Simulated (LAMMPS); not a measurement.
MD of Cu (fcc) at zero pressure, 4000 atoms, as a liquid; each row is its own run.

Computed with classical MD, pair style eam/alloy, file AlCu.eam.alloy; code LAMMPS.

```csv
T (K),viscosity (mPa s)
950,7.39
1090,4.72
1900,1.54
```

Problem. Fit an Arrhenius law, ln y = a + b / x, to these rows (x is the first column, y the second) and predict the run at x = 1490.

Solution. Least squares gives a = -1.1301 and b = 2954. The slope times kB gives an activation energy of 0.25 eV. At x = 1490 the fit predicts 2.35 mPa s. The run itself gave 2.45 ± 0.11 mPa s, so the fit is about 4 % low. That is within the noise: the fitted viscosities carry errors of ± 1.9 (950 K), ± 0.7 (1090 K) and ± 0.2 mPa s (1900 K), which also leave the activation energy rough.

Caution (rows 950; 1090): this liquid lies under the melting point of about 1230 K that EAM-type AlCu.eam.alloy gives, so it is undercooled.
